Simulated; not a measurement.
wurtzite ZnO, (10-10) cell, strained to AlN +2.0% (held in plane at the lattice of AlN strained by +2 %): strain -2.64 and -3.31 % in plane, +3.23 % along the normal after relaxing.

```yaml
crystal:
  lattice:
    - [3.19283, 0.00000, 0.00000]
    - [0.00000, 5.11852, 0.00000]
    - [0.00000, 0.00000, 5.86346]
  atoms:
    - { symbol: Zn, position: [0.00000, 0.99346, 0.99665] }
    - { symbol: O, position: [0.00000, 0.38254, 0.99394] }
    - { symbol: Zn, position: [0.50000, 0.49346, 0.17002] }
    - { symbol: O, position: [0.50000, 0.88254, 0.17273] }
    - { symbol: Zn, position: [0.50000, 0.99346, 0.49665] }
    - { symbol: O, position: [0.50000, 0.38254, 0.49394] }
    - { symbol: Zn, position: [0.00000, 0.49346, 0.67002] }
    - { symbol: O, position: [0.00000, 0.88254, 0.67273] }
```

Methods: PBE (plane waves to 420 eV, PAW); PBE with spin-orbit coupling (plane waves to 420 eV, PAW); HSE06 (plane waves to 420 eV, PAW); HSE06 with spin-orbit coupling (plane waves to 420 eV, PAW). Geometries and values that name no level are of the first. Values not marked SOC have no spin–orbit coupling; PBE gaps are too small against experiment. Its k-point mesh 10×6×5, Fermi–Dirac width 0.01 eV. HSE06 ran on meshes of its own (6×4×4, 5×3×3); its edges and gaps are taken over the mesh and over extra points off it, mostly where PBE has its edges.

All levels ran on one geometry.

```tsv
level	mesh	gap (eV)	valence edge over the mean potential (eV)	conduction edge (eV)
PBE	10×6×5	0.74	3.43	4.17
HSE06	6×4×4	2.45	2.15	4.60
PBE+SOC	10×6×5	0.74	3.43	4.17
HSE06+SOC	5×3×3	2.45	2.15	4.60
```
